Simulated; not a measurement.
**Effect of 4 layers on CaF2**

Start from CaF$_{2}$ in the fluorite structure (space group Fm-3m, No. 225; a = 5.5110 Å). Axes: x, y, z lie along the cube axes.

It is then changed as follows: a free-standing slab of 4 layers (12 atoms, 3 a layer) is cut normal to [111], with 15 Å of vacuum and the in-plane cell held at bulk.

Calculations: PBE (PAW; 420 eV plane waves; spin-orbit coupling left out). Settings: 10×10×1 k-points, 0.05 eV Fermi–Dirac smearing, for the changed cell.

| quantity | base | changed | shift |
|---|---|---|---|
| shortest interatomic distance | 2.386 Å | 2.366 Å | -0.0206 Å |
| band gap | 7.14 eV | 6.66 eV | -0.487 eV |
| gap character | – | indirect, M → Γ | – |
| smallest direct gap | 7.39 eV | 6.87 eV | -0.52 eV |
| excess energy per area of both faces (slab less bulk energy over the cell's area: twice a surface energy) | – | 0.74 J/m² | – |
| thickness between the outermost nuclei | – | 11.14 Å | – |
| change of the spacing d23 from its bulk value of 0.795 Å | – | +0.4 % | – |

Slab and bulk use different k-meshes, which limits the precision of the excess energy. No phonon test of stability was made. k-point labels follow each cell's own Brillouin zone.
